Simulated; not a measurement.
Start from BeSe in the zinc blende structure (space group F-43m, No. 216; a = 5.178 Å). Axes: x, y, z lie along the cube axes.

Method: PBE (PAW; 420 eV plane waves; no spin-orbit coupling).

Free-standing slabs (2 atom(s) a layer) normal to [110] with 15 Å of vacuum; in-plane cell held at bulk.

One change was made to it. Results:

The gap character is indirect, Γ → k = (0.444, 0, 0) in the run's primitive reciprocal basis; the valence-band top at Γ (three highest levels, from the VBM) changes from 0.00, 0.00, 0.00 eV to 0.00, -0.33, -0.54 eV; the band gap shrinks by 0.07 eV, from 2.67 eV to 2.60 eV.

Which change produced these results?
(A) 4 layers
(B) 3 layers
(C) 6 layers

A, 4 layers. For comparison, the band gap in the other runs: 6 layers gives 2.41 eV; 3 layers gives 1.83 eV.

No phonon test of stability was made. k-point labels follow each cell's own Brillouin zone.
